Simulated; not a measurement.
Consider Re in the hcp (Mg type) structure (space group P6_3/mmc, No. 194; a = 2.7751 Å, c = 4.4830 Å).

Structures relaxed with DFT with PBE, PAW potentials and a 420 eV plane-wave cutoff, no SOC.

Base:

Simulated powder pattern, Cu Kα1, λ = 1.54056 Å (kinematic, ideal powder, no thermal factors, no anomalous dispersion; the 14 strongest lines at most, above 2 %, up to 2θ = 90°):

```tsv
2θ (°)	I/Imax (%)	hkl
37.39	24	(100)
40.20	26	(002)
42.65	100	(101)
56.06	15	(102)
67.44	18	(110)
74.74	20	(103)
79.73	2.8	(200)
81.52	22	(112)
83.16	15	(201)
86.83	3.1	(004)
```

Perturbation: a fraction x = 0.75 of the Re sites is given to Os, ordered in a cell of 8 atoms (starting symmetry C2/c) and fully relaxed.

Starting cell:

```
CELL_PARAMETERS angstrom
     -1.37175     2.37595    -4.43195
     -1.37175     2.37595     4.43195
      5.48702     0.00000     0.00000
ATOMIC_POSITIONS crystal
  Re 0.95833 0.70833 0.16667
  Os 0.45833 0.20833 0.16667
  Os 0.95833 0.70833 0.66667
  Os 0.45833 0.20833 0.66667
  Re 0.04167 0.29167 0.33333
  Os 0.54167 0.79167 0.33333
  Os 0.04167 0.29167 0.83333
  Os 0.54167 0.79167 0.83333
```

Where do the lines fall after the change?


Simulated powder pattern, Cu Kα1, λ = 1.54056 Å (kinematic, ideal powder, no thermal factors, no anomalous dispersion; the 14 strongest lines at most, above 2 %, up to 2θ = 90°):

```json
[
 {"2θ (°)": "37.56", "I/Imax (%)": "24", "hkl": "(2 2 -1)"},
 {"2θ (°)": "41.35", "I/Imax (%)": "25", "hkl": "(002)"},
 {"2θ (°)": "43.08", "I/Imax (%)": "100", "hkl": "(041)"},
 {"2θ (°)": "57.08", "I/Imax (%)": "9.9", "hkl": "(221)"},
 {"2θ (°)": "57.10", "I/Imax (%)": "5.0", "hkl": "(2 2 -3)"},
 {"2θ (°)": "67.78", "I/Imax (%)": "12", "hkl": "(2 6 -1)"},
 {"2θ (°)": "67.80", "I/Imax (%)": "6.0", "hkl": "(4 0 -2)"},
 {"2θ (°)": "76.60", "I/Imax (%)": "13", "hkl": "(043)"},
 {"2θ (°)": "76.62", "I/Imax (%)": "6.4", "hkl": "(2 2 -4)"},
 {"2θ (°)": "82.59", "I/Imax (%)": "7.2", "hkl": "(261)"},
 {"2θ (°)": "82.60", "I/Imax (%)": "11", "hkl": "(400)"},
 {"2θ (°)": "83.75", "I/Imax (%)": "5.2", "hkl": "(081)"},
 {"2θ (°)": "83.78", "I/Imax (%)": "5.2", "hkl": "(4 4 -1)"},
 {"2θ (°)": "83.79", "I/Imax (%)": "5.2", "hkl": "(4 4 -3)"}
]
```

The indices refer to each structure's own conventional cell; one index is shown for lines that coincide. The space group is now C2/c (No. 15).

Each cell is one ordered arrangement of few atoms, which overstates ordering effects compared with a random alloy. Whether these cells are dynamically stable was not tested. All final runs are without spin polarisation.
